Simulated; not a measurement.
Start of a relaxation of Sc-slab on MoS2 (a run towards one local minimum of the spacing) (MoS2 trigonal-prismatic (1H); with S of the lower layer towards Sc of the upper; layers strained to one cell):

```xyz
7
Lattice="3.1540 0.0000 0.0000 -1.5770 2.7314 0.0000 0.0000 0.0000 31.6700" Properties=species:S:1:pos:R:3 pbc="T T T"
S      1.5770     0.9105     9.0000
Mo     0.0000     1.8210    10.5600
S      1.5770     0.9105    12.1200
Sc     0.0000     1.8210    15.0200
Sc     1.5770     0.9105    17.5700
Sc     0.0000     1.8210    20.1200
Sc     1.5770     0.9105    22.6700
```

These are PBE (plane waves to 420 eV, PAW) values and carry that method's errors. Spin–orbit coupling is left out; the runs are not spin-polarised. Its k-point mesh 15×15×1, Fermi–Dirac width 0.05 eV. A dipole correction is on.

No dispersion term is included. Held fixed: the whole cell; x and y of atoms 6, 7 are held; free forces relaxed under 0.012 eV/Å.

Problem. What does it relax into, and how much energy is released?

Solution. The energy falls by 0.697 eV, and the end has space group P3m1, which the start had and the run cannot lower; the largest move of an atom within the cell is 0.541 Å (Sc4).

```xyz
7
Lattice="3.1540 0.0000 0.0000 -1.5770 2.7314 0.0000 0.0000 0.0000 31.6700" Properties=species:S:1:pos:R:3 pbc="T T T"
S      1.5770     0.9105     9.3955
Mo     0.0000     1.8210    10.9539
S      1.5770     0.9105    12.6551
Sc     0.0000     1.8210    14.4790
Sc     1.5770     0.9105    17.2050
Sc     0.0000     1.8210    19.8747
Sc     1.5770     0.9105    22.4967
```
